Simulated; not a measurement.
An input for cBN(111), H below, bare-slab alone, frozen as in the stack:

Input:
```yaml
crystal:
  lattice:
    - [2.546726474, 0.0, 0.0]
    - [-1.273363237, 2.205529823, 0.0]
    - [0.0, 0.0, 32.593]
  atoms:
    - { symbol: N, position: [0.333333333, 0.666666667, 0.309267409] }
    - { symbol: B, position: [0.666666667, 0.333333333, 0.325328144] }
    - { symbol: N, position: [0.666666667, 0.333333333, 0.372187992] }
    - { symbol: B, position: [0.0, 0.0, 0.389229594] }
    - { symbol: N, position: [0.0, 0.0, 0.436172007] }
    - { symbol: B, position: [0.333333333, 0.666666667, 0.452932659] }
    - { symbol: H, position: [0.333333333, 0.666666667, 0.277399702] }
  symmetry: { detect: true }
basis:
  ecutwfc: 420
  ecutrho_ratio: 4
  xc_grid: 2
kpoints:
  mp_grid: { grid: [18, 18, 1] }
hamiltonian:
  xc: pbe
  dispersion: d3bj
  pseudopotentials: { kind: paw }
scf:
  n_extra_bands: 13
  occupations: { method: fermi_dirac, width: 0.05 }
output:
  forces: true
  eigenvalues: true
efield:
  axis: 3
  dipole_correction: true
```

Level of theory: PBE+D3(BJ) (plane waves to 420 eV, PAW). Spin–orbit coupling is left out. Its k-point mesh 18×18×1, Fermi–Dirac width 0.05 eV. A dipole correction is on.

Task: What does the end of the output print (band table and long remarks left out, numbers rounded to eight decimals)?

Result: 
```
SCF converged after 14 iterations
Free energy (F): -1640.667144 eV
Harris-Foulkes:  -1640.667144 eV  (|F-HF|=2.97e-8)
Internal energy: -1640.642543 eV  (E = F + TS)
E sigma→0 (E₀):  -1640.654844 eV
Entropy (-TS):   -0.024601 eV (-3.514 meV/atom)
Fermi energy:    -0.387682 eV
Dipole field:    D = -0.074941 V/Å  (p = -0.075819 e·Å, saw-weighted, corrected)
Work function:   Φ+ = 5.6768 eV   Φ− = 3.2342 eV
Levels:          The Fermi level and band energies are counted from a zero that moves with the ramp; work functions are not
--- Per-component energies (eV) ---
  E_band       = -293.625228
  E_kinetic    = 567.325625
  E_local      = -35925.803147  (includes V_loc(G=0)·N_el)
  E_nonlocal   = 171.946896
  E_hartree    = 17658.601857
  E_xc         = -286.750815
  E_vxc        = -356.817324  (∫ρ·V_xc dr)
  E_paw        = -619.935855  (= ΣΔE_a)
  E_vpaw       = -68.073011  (= ΣTr[D̂ρ^β])
  E_aug_tail   = -0.000953  (compensation charges beyond the density's cutoff)
  E_efield     = 0.002841  (sawtooth field / dipole correction)
  E_vefield    = 0.589098  (∫n·V_field dr)
  E_ewald      = 16794.976377
  E_disp       = -1.005367  (pairwise vdW)
  E_smearing   = -0.024601  (= −TS)
  E_closure    = 0.000000  (closes the sum)
  Σ components = -1640.667144   (vs F -1640.667144, Δ=0.00e0)
--- Forces (eV/Å), atoms counted from 1 ---
  atom   1  N      0.00000000    0.00000000     0.28720138
  atom   2  B      0.00000000    0.00000000    -0.33007852
  atom   3  N     0.00000000     0.00000000     0.35256132
  atom   4  B      0.00000000    0.00000000    -0.58551841
  atom   5  N     0.00000000     0.00000000     0.80980656
  atom   6  B      0.00000000    0.00000000    -0.38843411
  atom   7  H      0.00000000    0.00000000    -0.14554619
  max |Σ_I F_I| component: 7.97e-6 eV/Å
```

Cost: roughly 19 core-seconds.
